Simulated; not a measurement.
Take Hf in the hcp (Mg type) structure (space group P6_3/mmc, No. 194; relaxed with 0.1 eV smearing) as the base.

```
Hf
1.0
    3.20400     0.00000     0.00000
   -1.60200     2.77474     0.00000
    0.00000     0.00000     5.07257
Hf
2
Cartesian
  0.00000   1.84983   3.80443
  1.60200   0.92491   1.26814
```

Cartesian axes are those of the cell as printed.

All numbers come from PBE, no spin-orbit coupling.

Perturbation: a pure shear with ε_xz = ε_zx = -0.0150; the atoms relax in the strained cell.

Problem. Predict the stress tensor and what it implies for the stiffness.

Solution. Stress of the strained cell less that of the base (GPa, compression positive):
```
    0.0     0.0     1.5
    0.0    -0.1     0.0
    1.5     0.0     0.1
```

Then −Δσ/γ with γ = 2ε = -0.0300 gives secant stiffness values (nonlinear terms included at this strain): C55 ≈ 50 GPa.

No phonon test of stability was made. The final runs are not spin-polarised.
